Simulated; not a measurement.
Unnamed-code run on GaN (zinc blende, not the stable wurtzite phase; R3m because one atom is displaced; 2 atoms in the cell): self-consistent single point.

Level of theory: PBE (plane waves, PAW; the unnamed code).

The change in words: lattice scaled by 0.98; kpoints.mp_grid.grid: 9 9 9 → 25 25 25. Reference geometry:
```xyz
2
Lattice="0.0000 2.2487 2.2487 2.2487 0.0000 2.2487 2.2487 2.2487 0.0000" Properties=species:S:1:pos:R:3 pbc="T T T"
Ga     0.0289     0.0289     0.0289
N      1.1243     1.1243     1.1243
```

Reference input (self-consistent single point, DFT, PBE, plane waves, default PAW files): basis.ecutwfc = 30.9 Ry; kpoints.mp_grid.grid = 9 9 9; hamiltonian.xc = pbe; hamiltonian.pseudopotentials = {kind: paw} (the program's default PAW files); scf.occupations.method = fermi_dirac; scf.occupations.width = 0.0015 Ry. This run's input differs from it in these lines:

Unnamed-code input:
```diff
@@ -2,5 +2,5 @@
   lattice:
-    - [0.000000, 2.248700, 2.248700]
-    - [2.248700, 0.000000, 2.248700]
-    - [2.248700, 2.248700, 0.000000]
+    - [0.000000, 2.203726, 2.203726]
+    - [2.203726, 0.000000, 2.203726]
+    - [2.203726, 2.203726, 0.000000]
   atoms:
@@ -12,3 +12,3 @@
   mp_grid:
-    grid: [9, 9, 9]
+    grid: [25, 25, 25]
 hamiltonian:
```

Output (repeated stretches shortened):

```
SCF iter   1: F=—  HF=-4167.766225 eV  |F-HF|=—  |Δ(HF+E_count)|=         —  Δρ=8.29e-4  dr2=6.12e-5  ethr=1.77e-3  ⟨swp⟩=5.1  Hψ=103286  notcnv=0
all-band conjugate gradients solve this SCF's bands
preconditioner: auto → none
SCF iter   2: F=—  HF=-4167.766507 eV  |F-HF|=—  |Δ(HF+E_count)|=   2.82e-4  Δρ=3.82e-4  dr2=1.15e-5  ethr=3.40e-7  ⟨swp⟩=2.4  Hψ=45560  notcnv=0
SCF iter   3: F=—  HF=-4167.766554 eV  |F-HF|=—  |Δ(HF+E_count)|=   4.76e-5  Δρ=1.48e-4  dr2=1.99e-6  ethr=6.39e-8  ⟨swp⟩=2.0  Hψ=31288  notcnv=0
SCF iter   4: F=—  HF=-4167.766563 eV  |F-HF|=—  |Δ(HF+E_count)|=   8.53e-6  Δρ=2.34e-5  dr2=7.93e-8  ethr=1.11e-8  ⟨swp⟩=2.0  Hψ=32318  notcnv=0
iter 5 did not close the SCF: its close was put off for the readings that it lacked (scf_convergence_deferred on its scf_iter line)
SCF iter   5: F=-4167.766563 eV  HF=-4167.766563 eV  |F-HF|=2.39e-9  |Δ(HF+E_count)|=   4.05e-8  Δρ=1.04e-5  dr2=8.06e-9  ethr=4.40e-10  ⟨swp⟩=2.0  Hψ=32317  notcnv=0
SCF iter   6: F=-4167.766563 eV  HF=-4167.766563 eV  |F-HF|=1.09e-11  |Δ(HF+E_count)|=   3.09e-9  Δρ=4.90e-7  dr2=2.72e-11  ethr=4.48e-11  ⟨swp⟩=1.9  Hψ=59349  notcnv=0
SCF 1 converged in 6 iterations: F = -4167.766563 eV  dr2 = 2.72e-11
Free energy (F): -4167.766563 eV
Internal energy: -4167.766563 eV  (E = F + TS)
E sigma→0 (E₀):  -4167.766563 eV
Fermi energy:    11.830288 eV
--- Forces (eV/Å), atoms counted from 1 ---
  atom   1  Ga    -0.48596735    -0.48596735    -0.48596735
  atom   2  N      0.48596420     0.48596420     0.48596420
--- Stress (GPa, compression-positive) ---
       20.355554       2.985681       2.985681
        2.985681      20.355554       2.985681
        2.985681       2.985681      20.355554
  P = ⅓ Tr σ = 20.3556 GPa (203.556 kbar)
  The stress holds the Pulay correction. Without it, at fixed plane waves, as pw.x and ABINIT print it: P = 19.8121 GPa
```

The run converged in 6 iterations. Against the reference run the free energy rises by 54.6 meV/atom, the pressure goes from 6.57 to 20.36 GPa, the largest force goes from 0.719 to 0.842 eV/Å and the gap on the mesh goes from 1.703 to 2.093 eV.

The starting cell has typed, rounded lattice constants, without a prior relaxation at this level. Its lattice was rescaled by up to half a per cent. One atom was moved a little off its site on purpose. For this run, on top of that: lattice scaled by 0.98. With a pressure of about 20 GPa the cell is away from its equilibrium volume at this level. The unnamed code's pressure includes its estimate of the finite-basis (Pulay) stress. Without the estimate this run gives 19.81 GPa.

Cost on one core of a shared machine: roughly 30 s.
